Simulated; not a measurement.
# Pressure series in SiO2

The reference is SiO₂ (space group C222_1, No. 20; a = 4.994 Å, b = 8.838 Å, c = 8.330 Å).

Cell and atoms are relaxed at each pressure.

Method: PBEsol, PAW, 420 eV (spin-orbit coupling left out).

```json
[
 {"pressure (GPa)": "0", "volume per atom (Å³/atom)": "15.319"},
 {"pressure (GPa)": "0.3", "volume per atom (Å³/atom)": "15.024"},
 {"pressure (GPa)": "0.7", "volume per atom (Å³/atom)": "?"},
 {"pressure (GPa)": "1.5", "volume per atom (Å³/atom)": "14.139"},
 {"pressure (GPa)": "3", "volume per atom (Å³/atom)": "13.372"},
 {"pressure (GPa)": "5", "volume per atom (Å³/atom)": "12.651"},
 {"pressure (GPa)": "10", "volume per atom (Å³/atom)": "11.520"}
]
```

Q: Fit the third-order Birch–Murnaghan form P(V) = (3B₀/2)[(V₀/V)^(7/3) − (V₀/V)^(5/3)]·[1 + (3/4)(B₀′ − 4)((V₀/V)^(2/3) − 1)] (squares taken in P) to the rows shown and predict the withheld row.

A: Least squares on the printed values gives V₀ = 15.327 Å³/atom, B₀ = 14.2 GPa, B₀′ = 6.5; this predicts 14.682 Å³/atom, and the run gives 14.695 Å³/atom, 0.013 higher.

Load acts through the strain it causes; cell and atoms are relaxed under it. Stability against distortions was not tested. Competing high-pressure phases were not computed. The base started in P2_1 and relaxed to C222_1 at this level.
